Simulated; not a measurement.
# CsO2 (Cmmm, No. 65; start mp-1181502)

Calculation: PBEsol (plane waves, PAW).

Numerical settings: plane-wave cutoff 500 eV, 10×10×10 k mesh, Fermi–Dirac smearing 0.05 eV, spin-polarised start, scalar-relativistic PAW data made under PBE.

Cell (relaxed at this level):

```xyz
3
Lattice="2.4207 -3.2307 0.0000 2.4207 3.2307 0.0000 0.0000 0.0000 3.7842" Properties=species:S:1:pos:R:3 pbc="T T T"
Cs     2.4207     0.0000     0.0000
O      2.4207     2.5647     1.8921
O      2.4207    -2.5647     1.8921
```

```json
{
 "magnetic moment (largest site, within a sphere)": "0.31 μB"
}
```

Note: the magnetic order was assumed, not searched for or taken from measurement; the relaxation could not lower the start's symmetry, so the cell can be a saddle point above a distorted one.

Moments are spin moments.

Spin–orbit coupling is not included.

A start named mp-… is a Materials Project structure, which can be a computed phase never made.
